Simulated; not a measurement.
Consider CsSnI3 in the cubic perovskite structure (space group Pm-3m, No. 221; a = 6.271 Å). Axes: x, y, z lie along the cube axes.

One thing is altered: the cell is stretched by 5.48 % along x with no lateral relaxation, atoms relaxed at fixed cell.

Method: PBE, scalar-relativistic without spin-orbit coupling, earlier PAW set.

Question: Give the band edges at the high-symmetry points of the new zone, measured from its valence-band maximum.

Answer: 
```json
[
 {"point": "Γ", "valence edge (eV)": "-1.71", "conduction edge (eV)": "2.52"},
 {"point": "X", "valence edge (eV)": "-1.22", "conduction edge (eV)": "1.36"},
 {"point": "M", "valence edge (eV)": "-0.47", "conduction edge (eV)": "1.01"},
 {"point": "Z", "valence edge (eV)": "-1.50", "conduction edge (eV)": "1.30"},
 {"point": "R", "valence edge (eV)": "-0.74", "conduction edge (eV)": "0.94"},
 {"point": "A", "valence edge (eV)": "0.00", "conduction edge (eV)": "0.45"}
]
```

The gap is 0.45 eV, direct at A.

Spin-orbit coupling, missing from the scalar runs, can matter with I. The cells carry an imposed strain or load. Stability against distortions was not tested. Many cubic perovskites are stable only at high temperature; tilts and polar distortions were not tested. Labels are those of the standard path for the cell's own space group.
